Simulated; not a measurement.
Base system: LiCl in the rock salt structure (space group Fm-3m, No. 225).

```yaml
crystal:
  lattice:
    - [0.00000, 2.55614, 2.55614]
    - [2.55614, 0.00000, 2.55614]
    - [2.55614, 2.55614, 0.00000]
  atoms:
    - { symbol: Cl, position: [0.00000, 0.00000, 0.00000] }
    - { symbol: Li, position: [0.50000, 0.50000, 0.50000] }
```

Cartesian axes are those of the cell as printed.

Computed with DFT with r2SCAN, PAW potentials and a 500 eV plane-wave cutoff, no spin-orbit coupling.

Strains are applied to the cell with its other strains held at zero, and any free atomic positions relax; under stress the whole cell relaxes.

One change was made to it. Results:

| quantity | base | after |
|---|---|---|
| energy relative to the base (free energy F) | 0 meV/atom | +35 meV/atom |
| gap character | direct at Γ | direct at Γ |
| valence-band top at Γ (three highest levels, from the VBM) | – | 0.00, 0.00, -0.50 eV |

Problem. Which change produced these results?
A) uniaxial strain ε_xx = +3.76 %
B) uniaxial strain ε_xx = +4.90 %
C) uniaxial stress, 8 GPa compression along z

Solution. C, uniaxial stress, 8 GPa compression along z. For comparison, the energy relative to the base in the other runs: uniaxial strain ε_xx = +4.90 % gives +6.2 meV/atom; uniaxial strain ε_xx = +3.76 % gives +3.8 meV/atom.

Beyond what the load breaks, stability against distortions was not tested. k-point labels follow each cell's own Brillouin zone.
